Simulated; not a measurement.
Start from KNbO3 (space group P4mm, No. 99).

KNbO3 is modelled in the tetragonal space group P4mm (No. 99), Pearson symbol tP5. Conventional cell: a = b = 3.969 Å, c = 4.067 Å, α = β = γ = 90.00°. Nb on 1b is coordinated by 1 O at 1.860 Å and 4 O at 1.991 Å and 1 O at 2.207 Å (octahedral). K on 1a is coordinated by 12 O at 2.771–2.914 Å (cuboctahedral). O1 on 1b has 1 Nb at 1.860 Å and 1 Nb at 2.207 Å and 4 K at 2.809 Å (octahedral). O2 on 2c is surrounded by 2 Nb at 1.991 Å and 2 K at 2.771 Å and 2 K at 2.914 Å (octahedral). (Neighbours: up to the widest gap in distance over summed covalent radii, below 1.35, at either atom; cation-cation and far metal-metal contacts left out.)

Method: PBEsol/PAW, no SOC.

Before the change:

| Property | Result |
|---|---|
| Pressure | 0.00 GPa |
| Band gap | 1.57 eV |
| Smallest direct gap | 2.43 eV |

One thing is altered: every lattice vector is stretched by 0.93 %; the atoms relax in the strained cell.

Question: Estimate the effect on the pressure, band gap and smallest direct gap.

Answer: The pressure (mean of the normal stresses, compression positive) goes from zero to -4.00 GPa; the band gap drops by 0.05 eV to 1.52 eV; the smallest direct gap falls by 0.05 eV, from 2.43 eV to 2.38 eV.

Gaps are Kohn–Sham eigenvalue differences; semilocal functionals usually give less than the measured gap. Whether these cells are dynamically stable was not tested. This is not the structure that KNbO3 has at room temperature and ambient pressure.
